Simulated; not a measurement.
Model: beta-cristobalite SiO2(111) with single silanols, 2x2 cell, lowest Si atoms H-capped and held; cell 10.3 x 10.3 Å at 60°; in-plane lattice constant set by hand; about 7 Å thick over the host's atoms, 24 atoms held. The numbers are results of PBE-D3(BJ) (plane waves to 420 eV, PAW), not measurements. Sampling: 1x1x1 k points. The slab states were run without spin polarisation. Results hold for this slab, coverage and mesh. Each barrier is the saddle point's height over the relaxed start (climbing-image NEB, finished by a saddle search where needed); no vibrational corrections are included. The saddle order is not shown. The ends were relaxed from one prepared geometry each.

Elementary step: HF replaces an OH group, which becomes water, the proton passing through a water molecule, starting from HF and H2O both adsorbed on the surface.

Start:

| atom | x (Å) | y (Å) | z (Å) |
|---|---|---|---|
| Si(12) | 7.433 | 4.544 | 7.584 |
| O(29) | 5.923 | 5.130 | 7.487 |
| O(36) | 7.572 | 3.154 | 6.767 |
| O(41) | 8.485 | 5.684 | 7.111 |
| H(49) | 5.463 | 8.356 | 9.848 |
| O(50) | 7.803 | 4.311 | 9.190 |
| H(51) | 7.488 | 3.504 | 9.622 |
| H(55) | 9.527 | 7.940 | 9.491 |
| O(v0) | 8.701 | 6.528 | 10.416 |
| H(v1) | 8.444 | 5.653 | 10.010 |
| H(v2) | 9.330 | 6.326 | 11.128 |
| F(a0) | 6.576 | 7.729 | 11.071 |
| H(a1) | 7.408 | 7.265 | 10.846 |

End:

```csv
atom,x (Å),y (Å),z (Å)
Si(12),7.354,4.572,7.563
O(29),5.893,5.250,7.495
O(36),7.444,3.164,6.784
O(41),8.485,5.632,7.116
H(49),4.062,8.316,9.486
O(50),10.801,4.234,10.975
H(51),10.245,3.451,10.830
H(55),9.644,7.831,9.542
O(v0),8.960,6.373,10.461
H(v1),10.202,5.002,10.839
H(v2),8.494,6.734,11.233
F(a0),7.612,4.297,9.139
H(a1),8.312,5.789,10.017
```

**Question.** Give the geometry at the top of the path.

**Answer.** 
```
atom    x (Å)  y (Å)  z (Å)
------  -----  -----  -----
Si(12)   7.30   4.63   7.73
O(29)    5.71   4.90   7.44
O(36)    7.50   3.14   6.95
O(41)    8.37   5.60   6.98
H(49)    5.44   7.77   9.53
O(50)    8.00   3.97   9.22
H(51)    8.48   3.15   9.03
H(55)   10.03   7.73   9.52
O(v0)    8.96   5.87  10.34
H(v1)    8.60   4.77   9.88
H(v2)    8.82   5.91  11.30
F(a0)    7.02   6.17   9.04
H(a1)    8.07   6.25   9.85
```
It lies 1.22 eV over the start.

The cristobalite slab is an idealised model of a hydroxylated silica surface, not a relaxed bulk phase. This adsorbed start lies 0.15 eV over the lowest one found with the same atoms.
